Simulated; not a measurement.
An input (PBEsol+U (U_eff on d states: Co 3.32 eV) (PAW, no spin-orbit coupling)):

Input:
```yaml
crystal:
  lattice:
    - [3.2256326818, 0, 0]
    - [-1.6128163409, 2.7934798457, 0]
    - [0, 0, 5.2248407969]
  atoms:
    - { symbol: Co, position: [0, 0, 0.9984392702] }
    - { symbol: Co, position: [0.6666666667, 0.3333333333, 0.4984393238] }
    - { symbol: O, position: [0, 0, 0.6265605636] }
    - { symbol: O, position: [0.6666666667, 0.3333333333, 0.1265608425] }
basis: { ecutwfc: 420, ecutrho_ratio: 4, xc_grid: 2, fft_grid_basis: typed }
kpoints: { mp_grid: { grid: [12, 12, 7] } }
hamiltonian:
  xc: pbesol
  dispersion: none
  pseudopotentials: { kind: paw }
  hubbard:
    - { species: Co, l: d, u_eff: 3.32 }
magnetization: { spin_polarized: true }
scf: { occupations: { method: fermi_dirac, width: 0.05 } }
output: { forces: true, stress: true }
checkpoint: { write: state.ck, write_every: 1000 }
```

The cell is wurtzite CoO. The run started from moments of +3 and −3 μB on the two Co sites and zero on O (left out above) and ended antiferromagnetic, with the two Co moments antiparallel.

Problem. Which set-up lines will the program print for symmetry, k-points and plane waves at Γ in this magnetic order?

Solution. Space group P3m1 (ITA 156) with 6 operations, k-points 112 of 1008, 941 plane waves at Γ. The atoms alone have P6₃mc (ITA 186); the printed group keeps only the operations that do not exchange the two oppositely polarised Co sites.

Magnetic state unchecked against other starts.
